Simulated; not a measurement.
# C on the 1x1 (0001) surface of hexagonal WC (cut with top plane W), one in a 1x1 cell, started at the site 'top W'

Host crystal: hexagonal WC, a metal or without a clear band gap (PBE).

Method: PBE (plane waves to 420 eV, PAW).

Model: 8-atom slab, 8.4 Å thick at the start under the adsorbate (thin: gaps and levels are the slab's own), 12x12x1 mesh, Fermi-Dirac 0.1 eV, dipole correction, 3 atoms held, the rest relaxed; start symmetry kept, larger cells not searched; spin-polarised, no spin-orbit, no U, no dispersion correction. At the end it is bonded to W. In PBE this state lies 3.25 eV over the lowest of the starts that converged ('over C at depth 1.4 Å').

adsorption energy against an atom of graphite: 4.19 eV
work function of the top face: 7.09 eV
change of the work function: 2.19 eV
change of the step from the bottom to the top vacuum level, against the clean slab: 2.16 eV
energy released by relaxation: 0.94 eV
height of the binding atom over the mean of the host atoms within 0.3 Å of the top one: 1.978 Å
magnetic moment of the cell: 0.65 μB
nearest host atoms of the binding atom: W at 1.98 Å, C at 3.79 Å, W at 4.85 Å
largest move of a host atom: 0.07 Å
cost: very roughly 5 core-minutes

A negative adsorption energy means that the adsorbate is more stable on the surface than in its reference.
